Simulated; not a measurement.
The reference is PbF2 in the fluorite structure (space group Fm-3m, No. 225).

```
PbF2
1.0
    0.00000     2.94934     2.94934
    2.94934     0.00000     2.94934
    2.94934     2.94934     0.00000
Pb F
1 2
Direct
  0.00000   0.00000   0.00000
  0.25000   0.25000   0.25000
  0.75000   0.75000   0.75000
```

Cartesian axes are those of the cell as printed.

Method: plane-wave PAW DFT at the PBEsol level (unnamed code 420 eV), no spin-orbit coupling.

For the base:

The smallest direct gap comes out as 4.46 eV.

One thing is altered: compressive biaxial strain of 2.50 % in the plane normal to [001], as in epitaxy on a mismatched substrate; the out-of-plane cell vector and the atoms relax.

Q: Estimate the effect on the out-of-plane strain and smallest direct gap.

A: The out-of-plane strain is +2.68 %; the smallest direct gap decreases by 0.08 eV to 4.38 eV.

With Pb present, leaving out spin-orbit coupling can change the band edges. No phonon test of stability was made.
